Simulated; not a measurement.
## NaCl, response to strain

The parent structure is NaCl in the rock salt structure (space group Fm-3m, No. 225; a = 5.6955 Å). Axes: x, y, z lie along the cube axes.

Strains are applied to the cell and any free atomic positions relax; under biaxial strain the out-of-plane vector relaxes too.

Method: PBE, PAW, 420 eV (no SOC).

Notes on the quantities. energy relative to the base: free energy F.

| biaxial strain, plane normal [111], relaxed out of plane (%) | energy relative to the base (meV/atom) |
|---|---|
| -2.5 | 4.2 |
| -2.08 | 2.9 |
| -1.67 | ? |
| -1.25 | 1.0 |
| -0.83 | 0.4 |
| -0.42 | 0.1 |
| 0 | 0.0 |

**Question.** Fit ΔE = Aε² + Bε³ (ε in %) to the rows shown and predict the withheld row.

**Answer.** Least squares on the printed values gives A = 0.611 and B = -0.025 meV/atom (largest residual 0.0 meV/atom); this predicts 1.8 meV/atom, and the run gives 1.8 meV/atom, in agreement.

No phonon test of stability was made.
